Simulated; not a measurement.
System: interstitial Li in LaNbO4 (C2/c) (charge state +1). These are PBE, PAW (plane waves to 420 eV) values and carry that method's errors.

96-site cell at the relaxed PBE lattice, the Γ point alone, smearing 0.01 eV, spin-restricted, no finite-size correction. No zero-point or tunnelling terms. Spin-orbit coupling is left out. The charge state is imposed; whether it is stable for some Fermi level was not computed. Sites that were not tried may lie lower.

Barriers: single points on a 2×2×2 k-point mesh shifted by half a step at the bands' geometries.

Relaxed starting cell (atoms counted from 1):

```yaml
crystal:
  lattice:
    - [15.33225, 0.00000, -0.47545]
    - [0.00000, 11.73947, 0.00000]
    - [-7.40209, 0.00000, 7.92836]
  atoms:
    - { symbol: La, position: [0.25020, 0.87547, 0.37547] }
    - { symbol: La, position: [0.25017, 0.86922, 0.87552] }
    - { symbol: La, position: [0.74997, 0.87399, 0.37488] }
    - { symbol: La, position: [0.74988, 0.87518, 0.87470] }
    - { symbol: La, position: [0.99635, 0.62783, 0.11873] }
    - { symbol: La, position: [0.99847, 0.62418, 0.62111] }
    - { symbol: La, position: [0.50173, 0.62414, 0.12928] }
    - { symbol: La, position: [0.50382, 0.62775, 0.63164] }
    - { symbol: Nb, position: [0.00120, 0.87495, 0.37463] }
    - { symbol: Nb, position: [0.99882, 0.87444, 0.87194] }
    - { symbol: Nb, position: [0.49897, 0.87406, 0.37569] }
    - { symbol: Nb, position: [0.50127, 0.87392, 0.87834] }
    - { symbol: Nb, position: [0.24634, 0.62031, 0.12313] }
    - { symbol: Nb, position: [0.25379, 0.62045, 0.62748] }
    - { symbol: Nb, position: [0.75183, 0.62661, 0.12729] }
    - { symbol: Nb, position: [0.74839, 0.62654, 0.62281] }
    - { symbol: O, position: [0.37382, 0.95658, 0.17302] }
    - { symbol: O, position: [0.37988, 0.95997, 0.67789] }
    - { symbol: O, position: [0.88731, 0.96662, 0.17647] }
    - { symbol: O, position: [0.87667, 0.96024, 0.67092] }
    - { symbol: O, position: [0.36403, 0.53520, 0.33086] }
    - { symbol: O, position: [0.37383, 0.53825, 0.83471] }
    - { symbol: O, position: [0.87601, 0.54036, 0.32638] }
    - { symbol: O, position: [0.86986, 0.54040, 0.82223] }
    - { symbol: O, position: [0.12034, 0.95990, 0.07326] }
    - { symbol: O, position: [0.12649, 0.95679, 0.57819] }
    - { symbol: O, position: [0.62385, 0.95984, 0.07869] }
    - { symbol: O, position: [0.61352, 0.96576, 0.57307] }
    - { symbol: O, position: [0.13597, 0.53549, 0.41963] }
    - { symbol: O, position: [0.12620, 0.53832, 0.91565] }
    - { symbol: O, position: [0.62428, 0.54005, 0.42395] }
    - { symbol: O, position: [0.63048, 0.54014, 0.92817] }
    - { symbol: O, position: [0.42103, 0.79245, 0.42411] }
    - { symbol: O, position: [0.42259, 0.79038, 0.92481] }
    - { symbol: O, position: [0.91950, 0.78981, 0.41394] }
    - { symbol: O, position: [0.91829, 0.78897, 0.91316] }
    - { symbol: O, position: [0.32989, 0.70684, 0.08810] }
    - { symbol: O, position: [0.33178, 0.71263, 0.58876] }
    - { symbol: O, position: [0.82958, 0.71314, 0.08152] }
    - { symbol: O, position: [0.82812, 0.70885, 0.57773] }
    - { symbol: O, position: [0.07918, 0.79265, 0.32691] }
    - { symbol: O, position: [0.07753, 0.79041, 0.82597] }
    - { symbol: O, position: [0.58048, 0.78952, 0.33541] }
    - { symbol: O, position: [0.58170, 0.78890, 0.83649] }
    - { symbol: O, position: [0.16865, 0.71231, 0.16250] }
    - { symbol: O, position: [0.17056, 0.70665, 0.66334] }
    - { symbol: O, position: [0.67178, 0.70900, 0.17175] }
    - { symbol: O, position: [0.67025, 0.71326, 0.66777] }
    - { symbol: La, position: [0.00163, 0.37539, 0.37266] }
    - { symbol: La, position: [0.99770, 0.37556, 0.87206] }
    - { symbol: La, position: [0.49852, 0.37546, 0.37769] }
    - { symbol: La, position: [0.50238, 0.37577, 0.87840] }
    - { symbol: La, position: [0.24628, 0.12300, 0.10740] }
    - { symbol: La, position: [0.25411, 0.12308, 0.64371] }
    - { symbol: La, position: [0.75078, 0.12505, 0.12565] }
    - { symbol: La, position: [0.74902, 0.12495, 0.62407] }
    - { symbol: Nb, position: [0.25005, 0.40139, 0.37531] }
    - { symbol: Nb, position: [0.24994, 0.38109, 0.87535] }
    - { symbol: Nb, position: [0.75006, 0.37172, 0.37504] }
    - { symbol: Nb, position: [0.75003, 0.37434, 0.87503] }
    - { symbol: Nb, position: [0.99644, 0.12039, 0.12110] }
    - { symbol: Nb, position: [0.99719, 0.12562, 0.61907] }
    - { symbol: Nb, position: [0.50297, 0.12646, 0.13140] }
    - { symbol: Nb, position: [0.50319, 0.12160, 0.62932] }
    - { symbol: O, position: [0.12082, 0.47100, 0.15737] }
    - { symbol: O, position: [0.12803, 0.46175, 0.66742] }
    - { symbol: O, position: [0.62865, 0.45846, 0.17583] }
    - { symbol: O, position: [0.62662, 0.45966, 0.67480] }
    - { symbol: O, position: [0.13600, 0.05314, 0.33708] }
    - { symbol: O, position: [0.12195, 0.04035, 0.82005] }
    - { symbol: O, position: [0.62292, 0.03867, 0.32915] }
    - { symbol: O, position: [0.62560, 0.03754, 0.83198] }
    - { symbol: O, position: [0.37182, 0.46211, 0.08292] }
    - { symbol: O, position: [0.37913, 0.47134, 0.59304] }
    - { symbol: O, position: [0.87354, 0.45946, 0.07547] }
    - { symbol: O, position: [0.87157, 0.45823, 0.57455] }
    - { symbol: O, position: [0.36414, 0.05343, 0.41412] }
    - { symbol: O, position: [0.37841, 0.04061, 0.93125] }
    - { symbol: O, position: [0.87744, 0.03825, 0.42034] }
    - { symbol: O, position: [0.87425, 0.03713, 0.91700] }
    - { symbol: O, position: [0.18074, 0.29808, 0.41814] }
    - { symbol: O, position: [0.16976, 0.29170, 0.91391] }
    - { symbol: O, position: [0.66865, 0.28791, 0.41696] }
    - { symbol: O, position: [0.67122, 0.28900, 0.91992] }
    - { symbol: O, position: [0.07981, 0.20377, 0.08345] }
    - { symbol: O, position: [0.07739, 0.20897, 0.57507] }
    - { symbol: O, position: [0.58032, 0.21014, 0.08357] }
    - { symbol: O, position: [0.57773, 0.21166, 0.58343] }
    - { symbol: O, position: [0.31936, 0.29779, 0.33276] }
    - { symbol: O, position: [0.33042, 0.29162, 0.83742] }
    - { symbol: O, position: [0.83101, 0.28825, 0.33216] }
    - { symbol: O, position: [0.82843, 0.28934, 0.82921] }
    - { symbol: O, position: [0.42254, 0.20921, 0.17562] }
    - { symbol: O, position: [0.42022, 0.20448, 0.66808] }
    - { symbol: O, position: [0.92193, 0.21162, 0.16594] }
    - { symbol: O, position: [0.91961, 0.20998, 0.66589] }
    - { symbol: Li, position: [0.24888, 0.17438, 0.37390] }
```
Cell charge +1.

End state 1 differs by these moves (Å; atoms that move under 0.08 Å are left out):

```tsv
atom	element	Δx	Δy	Δz
2	La	-0.01	0.08	0.04
6	La	-0.01	0.08	0.04
10	Nb	-0.05	0.06	0.02
14	Nb	-0.05	0.06	0.02
25	O	-0.16	0.06	0.08
26	O	-0.10	0.06	0.07
28	O	0.09	-0.07	0.00
29	O	-0.16	0.06	0.08
30	O	-0.10	0.06	0.07
32	O	0.09	-0.07	0.00
41	O	-0.05	-0.05	0.10
42	O	-0.06	0.04	0.10
45	O	-0.05	-0.05	0.10
46	O	-0.06	0.04	0.10
49	La	-0.13	0.02	0.17
50	La	0.08	0.02	-0.11
53	La	-0.13	0.02	0.17
54	La	0.08	0.02	-0.11
57	Nb	0.02	-0.25	0.04
58	Nb	-0.01	-0.07	0.06
61	Nb	0.02	-0.25	0.04
62	Nb	-0.01	-0.07	0.06
65	O	-0.16	-0.28	0.06
66	O	-0.10	-0.02	0.12
69	O	-0.16	-0.28	0.06
70	O	-0.10	-0.02	0.12
74	O	0.01	-0.10	-0.06
75	O	0.10	-0.15	0.09
77	O	0.10	-0.15	0.09
80	O	0.01	-0.10	-0.06
81	O	-0.16	-0.02	0.01
82	O	-0.05	0.00	0.10
85	O	-0.16	-0.02	0.01
86	O	-0.05	0.00	0.10
89	O	0.11	-0.11	0.02
92	O	-0.01	0.08	0.04
94	O	-0.01	0.08	0.04
95	O	0.11	-0.11	0.02
97	Li	-1.97	1.78	-1.83
```

### Question
What is the computed forward and backward barriers to end state 1 (PBE, PAW)?

### Answer
forward 1.32 eV, backward 1.32 eV; at the saddle point atom 97 has neighbours 2 O at 1.77 Å. The saddle point's order was not checked, and it lies on a symmetry element of the cell, where a band can be held.
